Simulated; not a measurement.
H on the 1x1 (0001) surface of hcp Ti, one in a 1x1 cell, energies for each (7.5 Å²). Energies are against ½ H2(g), without zero-point or thermal terms; each row is named by its start.

Calculation: PBE (plane waves to 420 eV, PAW).

Model: slab of 4 Ti layers, 6.8 Å thick at the start under the adsorbate (thin: levels are the slab's own, and the 0.02 eV between the two hollows is too small to rank them), 12x12x1 mesh, Fermi-Dirac 0.1 eV, dipole correction, 2 atoms held, the rest relaxed; each run with such symmetry as its start has; no spin, no spin-orbit, no U, no dispersion correction.

A negative adsorption energy means that the adsorbate is more stable on the surface than in its reference. Starts that drift may end in the same place. Heights count from the host atoms within 0.3 Å of the top one.

```
starting site                           E_ads (eV)  height (Å)  nearest host atom (Å)  bonded to  Δ work function (eV)  lateral drift (Å)
--------------------------------------  ----------  ----------  ---------------------  ---------  --------------------  -----------------
top Ti                                        0.57        1.75                Ti 1.75         Ti                  2.12                0.0
hollow Ti-Ti-Ti                              -1.13        1.02                Ti 1.98       3 Ti                  0.01                0.0
hollow Ti-Ti-Ti over Ti at depth 2.2 Å       -1.15        1.00                Ti 1.97       3 Ti                  0.21                0.0
bridge Ti-Ti (span 2.9 Å)                    -1.13        1.02                Ti 1.98       3 Ti                  0.03                0.8
```
